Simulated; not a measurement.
## Cu2Se: biaxial strain +3.54 %, plane normal [001], relaxed out of plane

Take Cu$_{2}$Se (space group F-43m, No. 216; a = 5.692 Å; relaxed with 0.1 eV smearing) as the base. Here Cu fills the octahedral sites and half of the tetrahedral sites of the Se lattice, unlike in antifluorite Cu2Se, where it fills all the tetrahedral ones. Axes: x, y, z lie along the cube axes.

Perturbation: tensile biaxial strain of 3.54 % in the plane normal to [001], as in epitaxy on a mismatched substrate; the out-of-plane cell vector and the atoms relax.

All numbers come from DFT with PBEsol, PAW potentials and a 420 eV plane-wave cutoff, no spin-orbit coupling. Γ-centred 18×18×18 mesh, Fermi–Dirac width 0.1 eV.

- Volume per atom = 15.30 Å³ (base 15.37 Å³)
- Space group = I-4m2 (No. 119) (base F-43m (No. 216))
- Shortest interatomic distance = 2.468 Å (base 2.465 Å)
- Energy relative to the base (free energy F) = -3.8 meV/atom
- Pressure (mean of the normal stresses, compression positive) = 0.6 GPa (base 0.0 GPa)
- Band gap = zero (base zero)
- Out-of-plane strain = -7.12 %
- Ratio −ε⊥/ε∥ = 2.01
- Mean in-plane stress (compression positive) = +0.8 GPa

Final structure (turned so that z lies along the plane normal):

```
Cu2Se
1.0
    4.16742     0.00000     0.00000
    0.00000     4.16742     0.00000
    2.08371    -2.08371     2.64355
Cu Se
2 1
Direct
  0.50000   0.50000   0.00000
  0.25000   0.25000   0.50000
  0.00000   0.00000   0.00000
```

Stability against distortions was not tested. The final runs are not spin-polarised. Under biaxial strain +3.54 %, plane normal [001], relaxed out of plane the cell ends below the base's energy, and its in-plane stress is compressive although it was stretched. The atoms stay on sites fixed by symmetry, so the gain comes from the tetragonal change of the cell's shape: the cubic base is not the lowest state along this strain at this level. Whether it is still a local minimum, this one strain doesn't tell. A zero or small gap of Cu2Se can be the functional's error rather than a property of the material.
